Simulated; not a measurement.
Surface energy of the (10-11) surface of WC-type WN in its 1x1 cell (cut with top plane N, bottom plane W), outermost plane spacing 0.31 Å in the ideal cut, worked from total energies, which count from the potentials' own zero.

Computed with LDA, at the PBE geometry (plane waves to 420 eV, PAW).

Set-up: 12 atoms, N6W6, 9.8 Å thick at the start (thin: gaps and levels are the slab's own); mesh 14x10x1; 0.1 eV smearing; dipole correction on; single point; on the structure that PBE left under its start's symmetry; no spin, no spin-orbit, no U.

| quantity | value |
|---|---|
| slab, N6W6 | -63023.2970 eV |
| bulk cell, NW, on the slab's in-plane mesh | -10504.3488 eV |
| area of one face | 10.957 Å² |

What surface energy follows, as the mean over the slab's two faces?

the slab holds N = 6 bulk cells, so E(slab) − N·E(bulk) = 2.796 eV. Divided by 2A = 21.91 Å² this is 127.6 meV/Å², and with 1 eV/Å² = 16.02 J/m², γ = 2.04 J/m².
